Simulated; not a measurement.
Start of a relaxation of SnSe2 on SnSe2 (SnSe2 octahedral (1T)):

```
CELL_PARAMETERS angstrom
      3.82388     0.00000     0.00000
     -1.91194     3.31158     0.00000
      0.00000     0.00000    27.46000
ATOMIC_POSITIONS crystal
  Se 0.66667 0.33333 0.32775
  Sn 0.00000 0.00000 0.38565
  Se 0.33333 0.66667 0.44355
  Se 0.66667 0.33333 0.55645
  Sn 0.00000 0.00000 0.61435
  Se 0.33333 0.66667 0.67225
```

Computed with PBE (plane waves to 420 eV, PAW). No spin–orbit coupling. Its k-point mesh 9×9×1, Fermi–Dirac width 0.01 eV. A dipole correction is on.

Without a dispersion term the force test is met over a range of spacings. Held fixed: the whole cell; free forces relaxed under 0.012 eV/Å.

Problem. What does it relax into, and how much energy is released?

Solution. The energy falls by 0.031 eV, and the end has space group P-3m1, which the start had and the run cannot lower; the largest move of an atom within the cell is 0.425 Å (Se1).

```
CELL_PARAMETERS angstrom
      3.82388     0.00000     0.00000
     -1.91194     3.31158     0.00000
      0.00000     0.00000    27.46000
ATOMIC_POSITIONS crystal
  Se 0.66667 0.33333 0.31228
  Sn 0.00000 0.00000 0.37089
  Se 0.33333 0.66667 0.42951
  Se 0.66667 0.33333 0.57049
  Sn 0.00000 0.00000 0.62912
  Se 0.33333 0.66667 0.68772
```
